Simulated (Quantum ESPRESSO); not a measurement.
**Quantum ESPRESSO run on Ba3SnS4 (Pm-3m, 8 atoms in the cell): self-consistent single point**

Level of theory: PBEsol, PseudoDojo standard norm-conserving (PBESOL) pseudopotentials (plane waves; Quantum ESPRESSO).

Input:

```fortran
&CONTROL
 calculation = 'scf',
 prefix = 'Ba3SnS4',
 outdir = './tmp',
 pseudo_dir = './',
 tprnfor = .true.,
 tstress = .true.,
/
&SYSTEM
 ibrav = 0,
 celldm(1) = 11.9668418623,
 nat = 8,
 ntyp = 3,
 ecutwfc = 75,
 occupations = 'fixed',
 nbnd = 38,
/
&ELECTRONS
 conv_thr = 1.0e-11,
 mixing_beta = 0.5,
/
ATOMIC_SPECIES
Ba   137.3270  Ba.upf
Sn   118.7100  Sn.upf
S     32.0600  S.upf
ATOMIC_POSITIONS {crystal}
Ba    0.0000000000    0.0000000000    0.5000000000
Ba    0.5000000000    0.0000000000    0.0000000000
Ba    0.0000000000    0.5000000000    0.0000000000
Sn    0.5000000000    0.5000000000    0.5000000000
S     0.0000000000    0.0000000000    0.0000000000
S     0.5000000000    0.5000000000    0.0000000000
S     0.0000000000    0.5000000000    0.5000000000
S     0.5000000000    0.0000000000    0.5000000000
K_POINTS {automatic}
3 3 3  0 0 0
CELL_PARAMETERS {alat}
   1.0000000000     0.0000000000     0.0000000000
   0.0000000000     1.0000000000     0.0000000000
   0.0000000000     0.0000000000     1.0000000000
```

Log, with long lists cut:

```
     Message from routine setup:
     using ibrav=0 with symmetry is DISCOURAGED, use correct ibrav instead
     G-vector sticks info
     --------------------
     sticks:   dense  smooth     PW     G-vecs:    dense   smooth      PW
     Sum        3405    3405    917               150165   150165   20815

     bravais-lattice index     =            0
     lattice parameter (alat)  =      11.9668  a.u.
     unit-cell volume          =    1713.7152 (a.u.)^3
     number of atoms/cell      =            8
     number of atomic types    =            3
     number of electrons       =        68.00
     number of Kohn-Sham states=           38
     kinetic-energy cutoff     =      75.0000  Ry
     charge density cutoff     =     300.0000  Ry
     scf convergence threshold =      1.0E-11
     mixing beta               =       0.5000
     number of iterations used =            8  plain     mixing
     Exchange-correlation= PBESOL
                           (   1   4  10   8   0   0   0)

     crystal axes: (cart. coord. in units of alat)
               a(1) = (   1.000000   0.000000   0.000000 )
               a(2) = (   0.000000   1.000000   0.000000 )
               a(3) = (   0.000000   0.000000   1.000000 )

     reciprocal axes: (cart. coord. in units 2 pi/alat)
               b(1) = (  1.000000  0.000000  0.000000 )
               b(2) = (  0.000000  1.000000  0.000000 )
               b(3) = (  0.000000  0.000000  1.000000 )

     ./Ba.upf
     Pseudo is Norm-conserving + core correction, Zval = 10.0
     Using radial grid of 1938 points,  8 beta functions with:

     ./Sn.upf
     Pseudo is Norm-conserving + core correction, Zval = 14.0
     Using radial grid of 1630 points,  8 beta functions with:

     ./S.upf
     Pseudo is Norm-conserving + core correction, Zval =  6.0
     Using radial grid of 1146 points,  6 beta functions with:

     atomic species   valence    mass     pseudopotential
     Ba               10.00   137.32700     Ba( 1.00)
     Sn               14.00   118.71000     Sn( 1.00)
     S                 6.00    32.06000     S ( 1.00)

     48 Sym. Ops., with inversion, found

   Cartesian axes

     site n.     atom                  positions (alat units)
         1        Ba     tau(   1) = (   0.0000000   0.0000000   0.5000000  )
         2        Ba     tau(   2) = (   0.5000000   0.0000000   0.0000000  )
         3        Ba     tau(   3) = (   0.0000000   0.5000000   0.0000000  )
         4        Sn     tau(   4) = (   0.5000000   0.5000000   0.5000000  )
         5        S      tau(   5) = (   0.0000000   0.0000000   0.0000000  )
         6        S      tau(   6) = (   0.5000000   0.5000000   0.0000000  )
         7        S      tau(   7) = (   0.0000000   0.5000000   0.5000000  )
         8        S      tau(   8) = (   0.5000000   0.0000000   0.5000000  )

     number of k points=     4
                       cart. coord. in units 2pi/alat
        k(    1) = (   0.0000000   0.0000000   0.0000000), wk =   0.0740741
        k(    2) = (   0.0000000   0.0000000   0.3333333), wk =   0.4444444
        k(    3) = (   0.0000000   0.3333333   0.3333333), wk =   0.8888889
        k(    4) = (   0.3333333   0.3333333   0.3333333), wk =   0.5925926

     Dense  grid:   150165 G-vectors     FFT dimensions: (  72,  72,  72)

     Initial potential from superposition of free atoms

     starting charge      67.9527, renormalised to      68.0000

     Self-consistent Calculation

     iteration #  1     ecut=    75.00 Ry     beta= 0.50
     Davidson diagonalization with overlap
     ethr =  1.00E-02,  avg # of iterations =  5.5

     total energy              =    -414.18369502 Ry
     estimated scf accuracy    <       0.69599312 Ry

     iteration #  2     ecut=    75.00 Ry     beta= 0.50
     Davidson diagonalization with overlap
     ethr =  1.02E-03,  avg # of iterations =  4.2

     total energy              =    -414.42728240 Ry
     estimated scf accuracy    <       0.15433306 Ry

     iteration #  3     ecut=    75.00 Ry     beta= 0.50
     Davidson diagonalization with overlap
     ethr =  2.27E-04,  avg # of iterations =  6.0

     total energy              =    -414.45320465 Ry
     estimated scf accuracy    <       0.00976531 Ry

   [... 9 blocks of this kind left out ...]

     iteration # 13     ecut=    75.00 Ry     beta= 0.50
     Davidson diagonalization with overlap
     ethr =  1.00E-13,  avg # of iterations =  8.5

     total energy              =    -414.45853814 Ry
     estimated scf accuracy    <          4.9E-11 Ry

     iteration # 14     ecut=    75.00 Ry     beta= 0.50
     Davidson diagonalization with overlap
     ethr =  1.00E-13,  avg # of iterations =  2.0

     End of self-consistent calculation

          k = 0.0000 0.0000 0.0000 ( 18853 PWs)   bands (ev):

   -20.2827 -20.2325 -20.2325 -14.9749 -14.9749 -14.9749 -14.9666 -14.9666
    -5.7801  -5.7801  -5.7801  -5.5362  -5.5362  -5.5362  -5.3906  -5.3906
    -5.3906  -5.1235  -4.7614  -4.7614  -4.6549   0.7842   3.5561   3.5561
     3.5561   5.3017   5.3017   5.3017   5.4112   5.4112   5.4112   5.5380
     5.5380   5.5380   8.0079   8.0079   8.0079   9.7727

          k = 0.0000 0.0000 0.3333 ( 18773 PWs)   bands (ev):

   -20.2717 -20.2427 -20.2320 -14.9749 -14.9749 -14.9749 -14.9667 -14.9661
    -6.0627  -5.9032  -5.8888  -5.7298  -5.7298  -5.5570  -5.5570  -5.4215
    -5.4215  -4.8747  -4.3941  -4.2320  -4.1475   0.3825   3.5065   3.5065
     4.1338   4.6199   4.6324   5.2073   5.2108   5.2108   5.3207   5.3207
     5.4527   5.4527   8.2483   8.8017   9.0381   9.0381

   [... 2 blocks of this kind left out ...]

     highest occupied, lowest unoccupied level (ev):     5.5380    8.0079

!    total energy              =    -414.45853814 Ry
     estimated scf accuracy    <          6.5E-12 Ry

     The total energy is the sum of the following terms:
     one-electron contribution =     -89.48084374 Ry
     hartree contribution      =      74.11217036 Ry
     xc contribution           =    -108.14178530 Ry
     ewald contribution        =    -290.94807947 Ry

     convergence has been achieved in  14 iterations

     Forces acting on atoms (cartesian axes, Ry/au):

     atom    1 type  1   force =     0.00000000    0.00000000    0.00000000
   [... zero for the other atoms too ...]

     Total force =     0.000000     Total SCF correction =     0.000000

          total   stress  (Ry/bohr**3)                   (kbar)     P=      -27.46
  -0.00018667   0.00000000   0.00000000          -27.46        0.00        0.00
   0.00000000  -0.00018667   0.00000000            0.00      -27.46        0.00
   0.00000000   0.00000000  -0.00018667            0.00        0.00      -27.46

   JOB DONE.
```

The run converged in 14 iterations.

The starting cell comes from a database of computed structures (which also holds hypothetical and non-ambient phases and stackings), without a prior relaxation at this level. Another mesh or the band path of this cell gives a smaller gap, so this value is not converged in the mesh.

Cost on one core of a shared machine: roughly 2 min.
